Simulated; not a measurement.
Starting geometry of a relaxation of a model of amorphous Ti16Si32, as a machine-learned potential (CHGNet) left it. It is a model cell: composition and starting density were chosen by hand, and all elements were melted together.

```yaml
crystal:
  lattice:
    - [9.01785, 0.00000, 0.00000]
    - [0.00000, 9.01785, 0.00000]
    - [0.00000, 0.00000, 9.01785]
  atoms:
    - { symbol: Ti, position: [0.16431, 0.83307, 0.75565] }
    - { symbol: Ti, position: [0.03960, 0.83389, 0.08239] }
    - { symbol: Ti, position: [0.83052, 0.96191, 0.58972] }
    - { symbol: Ti, position: [0.89086, 0.62203, 0.34169] }
    - { symbol: Ti, position: [0.58500, 0.45274, 0.03927] }
    - { symbol: Ti, position: [0.39390, 0.73448, 0.01761] }
    - { symbol: Ti, position: [0.18471, 0.17590, 0.18788] }
    - { symbol: Ti, position: [0.80228, 0.32112, 0.52855] }
    - { symbol: Ti, position: [0.69421, 0.95601, 0.94056] }
    - { symbol: Ti, position: [0.89681, 0.34742, 0.16712] }
    - { symbol: Ti, position: [0.45576, 0.63322, 0.34431] }
    - { symbol: Ti, position: [0.06597, 0.18034, 0.65503] }
    - { symbol: Ti, position: [0.55372, 0.11925, 0.64800] }
    - { symbol: Ti, position: [0.11343, 0.91113, 0.41444] }
    - { symbol: Ti, position: [0.41373, 0.58986, 0.71408] }
    - { symbol: Ti, position: [0.07131, 0.49155, 0.68385] }
    - { symbol: Si, position: [0.29659, 0.42387, 0.50959] }
    - { symbol: Si, position: [0.96280, 0.13822, 0.38398] }
    - { symbol: Si, position: [0.63616, 0.67961, 0.87618] }
    - { symbol: Si, position: [0.66670, 0.18497, 0.13347] }
    - { symbol: Si, position: [0.05675, 0.38456, 0.40451] }
    - { symbol: Si, position: [0.97988, 0.01266, 0.86073] }
    - { symbol: Si, position: [0.39699, 0.07776, 0.38058] }
    - { symbol: Si, position: [0.57070, 0.82643, 0.53814] }
    - { symbol: Si, position: [0.66726, 0.09499, 0.38559] }
    - { symbol: Si, position: [0.48182, 0.16892, 0.93452] }
    - { symbol: Si, position: [0.83207, 0.89309, 0.29789] }
    - { symbol: Si, position: [0.30485, 0.46869, 0.10366] }
    - { symbol: Si, position: [0.91014, 0.07833, 0.11274] }
    - { symbol: Si, position: [0.32286, 0.29393, 0.74508] }
    - { symbol: Si, position: [0.61690, 0.38985, 0.74847] }
    - { symbol: Si, position: [0.26777, 0.99888, 0.97038] }
    - { symbol: Si, position: [0.29415, 0.03432, 0.61693] }
    - { symbol: Si, position: [0.17652, 0.65947, 0.25622] }
    - { symbol: Si, position: [0.12793, 0.32494, 0.93811] }
    - { symbol: Si, position: [0.64843, 0.74002, 0.15918] }
    - { symbol: Si, position: [0.16397, 0.60821, 0.92041] }
    - { symbol: Si, position: [0.22931, 0.68194, 0.52223] }
    - { symbol: Si, position: [0.89055, 0.75481, 0.83156] }
    - { symbol: Si, position: [0.96542, 0.72422, 0.58241] }
    - { symbol: Si, position: [0.86933, 0.40467, 0.87465] }
    - { symbol: Si, position: [0.66579, 0.43441, 0.31316] }
    - { symbol: Si, position: [0.66743, 0.57531, 0.54617] }
    - { symbol: Si, position: [0.79266, 0.17140, 0.77268] }
    - { symbol: Si, position: [0.41857, 0.33240, 0.29479] }
    - { symbol: Si, position: [0.86228, 0.60472, 0.05829] }
    - { symbol: Si, position: [0.30659, 0.89954, 0.21459] }
    - { symbol: Si, position: [0.45717, 0.87668, 0.77704] }
```

Calculation: PBE, scalar-relativistic without spin-orbit coupling (plane waves to 420 eV, PAW). Sampling: one k-point at (1/4, 1/4, 1/4); Fermi-Dirac width 0.1 eV; no spin polarisation. One k-point is coarse where levels lie close to the Fermi energy, as here: forces can move by some tenths of an eV/Å on a denser mesh. The cell may change its volume and shape.

Cut-offs for bonds: Ti-Ti 3.96 Å, Ti-Si 3.28 Å, Si-Si 2.74 Å.

### Question
What does the relaxation do?

### Answer
The energy falls by 77 meV/atom in 34 steps, and the largest force component goes from 0.88 to 0.028 eV/Å. Self-consistency was reached. The volume changes by +0.5 %, to 736.7 Å³ (the energy change holds a step of up to some meV/atom where a fresh plane-wave basis is taken at the new cell). The cell loses its cubic shape: its vectors end at (9.17, 0.12, 0.37), (0.12, 9.54, 0.17) and (0.37, 0.17, 8.45) Å. Stress components of up to 0.1 GPa stay. Mean coordination at one set of cut-offs (metal atoms count anions alone where O, N, F or Cl are present): Ti 13.69 to 13.88, Si 7.59 to 7.81.

### Question
Which 6 atoms move most, and how (Å, apart from the cell's own change and a common shift)?

### Answer

```
atom     dx     dy     dz
----  -----  -----  -----
Si47   1.57  -0.05   0.33
Si28   0.10  -0.54  -0.90
Si29   0.72  -0.13   0.35
Si27  -0.64   0.21  -0.44
Ti14   0.57   0.36  -0.39
Si35  -0.42  -0.65   0.07
```
